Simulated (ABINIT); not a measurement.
A short convergence ladder for Lu (P-3m1, 2 atoms in the cell)

```
CELL_PARAMETERS angstrom
      1.74125    -3.01593     0.00000
      1.74125     3.01593     0.00000
      0.00000     0.00000     5.52225
ATOMIC_POSITIONS crystal
  Lu 0.33333 0.66667 0.25905
  Lu 0.66667 0.33333 0.75000
```

Base method: PBE, PAW (JTH v2.0 PBE PAW) (plane waves; ABINIT 10.0.3).

Base settings: pseudos = [Lu.GGA_PBE-JTH.xml]; ecut = 653 eV; pawecutdg = 1306 eV; pawxcdev = 0; occopt = 7; tsmear = 0.1 eV; ngkpt = 4 4 2; nshiftk = 1; shiftk = 0 0 0; potentials = JTH v2.0 PBE PAW.

The count of work is k-points × plane waves × bands × iterations; it is no time. Core times come from one kind of shared machine, to one figure; runs under 30 s give none.

**The plane-wave cutoff**

Moved along: pawecutdg.

The second cell is the first with its lattice scaled by 0.98.

The mesh stays at the base's, so the ladder's end is converged at best in this setting alone.

Only quantities that move along the ladder and can be compared are tabulated.

| ecut | free energy less the last step's (meV/atom) | energy of the compressed cell less the first (meV/atom) | pressure (GPa) | largest difference of a force vector from the last step's (eV/Å) | count of work / last | core time / last (rough) |
|---|---|---|---|---|---|---|
| 223 eV | 34031.28 | 595.66 | -854.35 | 1.606 | 0.18 | 0.5 |
| 299 eV | 3260.25 | -106.27 | -111.40 | 0.088 | 0.32 | 0.6 |
| 354 eV | 548.89 | 11.19 | -23.56 | 0.008 | 0.29 | 0.5 |
| 653 eV | 4.29 | 25.41 | 0.38 | 0.001 | 1.1 | 1 |
| 707 eV | 0.00 | 25.45 | 0.60 | 0.000 | 1.0 | 1 |

Coarsest ecut that holds the pressure within 1 GPa of the last step, with all finer ones: 653 eV; the step before is off by 24 GPa.

Coarsest ecut that holds the forces within 0.01 eV/Å of the last step, with all finer ones: 354 eV, at 0.29 of the last step's count of work; the step before is off by 0.088 eV/Å.

Coarsest ecut that holds the energy of the compressed cell less the first within 1 meV/atom of the last step, with all finer ones: 653 eV; the step before is off by 14 meV/atom.

At the lowest cutoff the pressure lies 855 GPa under the last step's, the usual sign of Pulay stress in an incomplete plane-wave basis.

On the base run: the starting cell has typed, rounded lattice constants, without a prior relaxation at this level. Its lattice was rescaled by up to half a per cent. One atom was moved a little off its site on purpose. Without a gap this mesh is coarse (it stands for a supercell whose shortest vector is 11 Å).
